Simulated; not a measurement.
## HgSe: strain along the normal

HgSe (zinc blende, F-43m, 28.833 Å³/atom at rest) under an equal strain ε in the (111) plane with the normal axis free, as in a coherent film. PBEsol in a plane-wave DFT program (PAW, default set), 420 eV, 9×9×9 Γ-centred mesh, Fermi-Dirac smearing 0.05 eV; ions are relaxed within the symmetry of each cell.

Here s stands for strain and y for normal strain.

| strain (%) | normal strain (%) |
|---|---|
| -2.50 | ? |
| -1.25 | 1.16 |
| -0.83 | 0.77 |
| -0.42 | 0.39 |
| 0.00 | 0.00 |
| 0.42 | -0.36 |
| 0.83 | -0.73 |
| 1.25 | -1.09 |

Taking a straight line for y over the 7 complete rows: Means: s 0, y 0.020. About the means, the sum of products is -4.3725 and the sum of squares of s is 4.8556; the slope is their ratio. Least squares gives y = 0.020 - 0.9005·s. Residuals (row less fit): 0.014, 0.003, -0.008, -0.020, -0.002, -0.003, 0.016; standard error 0.014 (degrees of freedom: 5). The slope, -0.90 ± 0.01, is the elastic response of the normal axis.

Task: Estimate the missing y (s = -2.50); what did the run itself give?

Result: y = 0.020 - 0.9005 × (-2.50) = 2.271%. The calculation gives 2.36%, 0.089% above the prediction (2.6 % of the range of y with this row included). The row lies outside the fitted rows, so this is an extrapolation. From the scatter of the fitted rows alone, a prediction at this place has a standard error of 0.021%, so the miss is 4.2 times that.

The normal axis responds more strongly under compression than under tension (1.16% against 1.09% at a strain of 1.25%), so the straight line falls short at the compressed end. This level leaves no gap over 0.05 eV at strain -2.50, -1.25, -0.83, -0.42, 0.00, 0.42, 0.83, 1.25, where the mesh may be coarse. Rows are the converged runs of the series near zero and its far end; series whose fitted rows scatter by over a few per cent of the range, as at a crossing or softening among them, aren't shown in this form. Most that stay on the fit to the last digits aren't either.
